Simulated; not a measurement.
System: PbF4 (I4/mmm, No. 139). Method: PBE0 (PAW).

Run with plane-wave cutoff 500 eV, 8×8×8 k mesh, gaussian smearing 0.02 eV, scalar-relativistic PAW data made under PBE.

Cell (relaxed with r²SCAN):

```cif
data_F8Pb2
_chemical_formula_sum 'F8 Pb2'
_space_group_name_H-M_alt 'I4/mmm'
_space_group_IT_number 139
_space_group_name_Hall '-I 4 2'
_cell_length_a 4.29460
_cell_length_b 4.29460
_cell_length_c 7.96058
_cell_angle_alpha 90.000
_cell_angle_beta 90.000
_cell_angle_gamma 90.000
loop_
_atom_site_label
_atom_site_type_symbol
_atom_site_symmetry_multiplicity
_atom_site_Wyckoff_symbol
_atom_site_fract_x
_atom_site_fract_y
_atom_site_fract_z
_atom_site_occupancy
F1 F 4 e 0.00000 0.00000 0.24753 1
F2 F 4 c 0.00000 0.50000 0.00000 1
Pb1 Pb 2 a 0.00000 0.00000 0.00000 1
```
(The calculation used a cell of 5 atoms; values per cell refer to that cell.)

Question: Estimate the band gap that the calculation returns.

Answer: 
* **band gap**: 4.66 eV (on the SCF k mesh)

Note: cell and atoms aren't relaxed at this level (largest force component 0.41 eV/Å, pressure -0.6 GPa).

Spin–orbit coupling is not included; with these elements it can move the gap by several tenths of an eV or more.

Static lattice: no zero-point or thermal effects.

The result took very roughly 10 core-minutes.

The program is an electronic-structure code.
